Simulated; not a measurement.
Start of a relaxation of (CdTe)4/(HgSe)5 zinc blende (111) superlattice on CdTe:

```
CELL_PARAMETERS angstrom
      4.68105     0.00000     0.00000
     -2.34052     4.05391     0.00000
      0.00000     0.00000    32.72999
ATOMIC_POSITIONS crystal
  Cd 0.00000 0.00000 0.00000
  Te 0.00000 0.00000 0.08758
  Cd 0.33333 0.66667 0.11678
  Te 0.33333 0.66667 0.20436
  Cd 0.66667 0.33333 0.23355
  Te 0.66667 0.33333 0.32113
  Cd 0.00000 0.00000 0.35033
  Te 0.00000 0.00000 0.43791
  Hg 0.33333 0.66667 0.46583
  Se 0.33333 0.66667 0.54576
  Hg 0.66667 0.33333 0.57241
  Se 0.66667 0.33333 0.65234
  Hg 0.00000 0.00000 0.67899
  Se 0.00000 0.00000 0.75892
  Hg 0.33333 0.66667 0.78557
  Se 0.33333 0.66667 0.86550
  Hg 0.66667 0.33333 0.89215
  Se 0.66667 0.33333 0.97208
```

Calculation: PBE (plane waves to 420 eV, PAW). Scalar-relativistic, without spin–orbit coupling. Its k-point mesh 9×9×1, Fermi–Dirac width 0.01 eV.

Held fixed: cell quantities a, b, angles; free forces relaxed under 0.02 eV/Å.

Question: What does it relax into, and how much energy is released?

Answer: The energy falls by 0.157 eV, and the end has space group P3m1, which the start had and the run cannot lower.

```
CELL_PARAMETERS angstrom
      4.68105     0.00000     0.00000
     -2.34052     4.05391     0.00000
      0.00000     0.00000    32.59601
ATOMIC_POSITIONS crystal
  Cd 0.00000 0.00000 0.99707
  Te 0.00000 0.00000 0.08516
  Cd 0.33333 0.66667 0.11443
  Te 0.33333 0.66667 0.20224
  Cd 0.66667 0.33333 0.23156
  Te 0.66667 0.33333 0.31937
  Cd 0.00000 0.00000 0.34871
  Te 0.00000 0.00000 0.43645
  Hg 0.33333 0.66667 0.46643
  Se 0.33333 0.66667 0.54933
  Hg 0.66667 0.33333 0.57255
  Se 0.66667 0.33333 0.65578
  Hg 0.00000 0.00000 0.67886
  Se 0.00000 0.00000 0.76219
  Hg 0.33333 0.66667 0.78519
  Se 0.33333 0.66667 0.86863
  Hg 0.66667 0.33333 0.89178
  Se 0.66667 0.33333 0.97545
```
